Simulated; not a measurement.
# YCl, thickness series

Take YCl (space group R-3m, No. 166; ferromagnetic as run, with 1.7 μB per four-atom cell, mostly outside the atomic spheres; layered, stacked along the Cartesian z axis) as the base.

```
YCl
1.0
    1.86343     1.07585     9.20435
   -1.86343     1.07585     9.20435
    0.00000    -2.15171     9.20435
Y Cl
2 2
Direct
  0.78306   0.78306   0.78306
  0.21694   0.21694   0.21694
  0.61244   0.61244   0.61244
  0.38756   0.38756   0.38756
```

Free-standing slabs normal to the stacking axis with 15 Å of vacuum; in-plane cell relaxed. A layer here is 2 atoms, half of a Cl–Y–Y–Cl sheet: 2 layers make one whole sheet, while 1 and 3 layers are hypothetical slabs cut through the Y–Y bonds, with one face of bare Y.

Computed with Kohn–Sham DFT with the r2SCAN+rVV10 functional, run with PAW and 500 eV plane waves, scalar-relativistic without spin-orbit coupling.

Notes on the quantities. excess energy per area of both faces: slab less bulk energy over the cell's area: the sum of the two faces' surface energies, which differ for 1 and 3 layers; uncertain by up to 0.08 J/m².

```tsv
case	band gap	excess energy per area of both faces	largest site moment
base	zero	–	0.26 μB
1 layer	0.75 eV	1.41 J/m²	0.02 μB
2 layers	zero	0.22 J/m²	0.27 μB
3 layers	zero	1.4 J/m²	0.26 μB
```

Other magnetic orders, which the real material may have, were not ruled out. The excess energy carries the mismatch between the slab's and the bulk's meshes. No phonon test of stability was made. The 1-layer slab has almost no site moment and no total moment, but keeps spin density of both signs that cancels over the cell; another magnetic solution may exist.
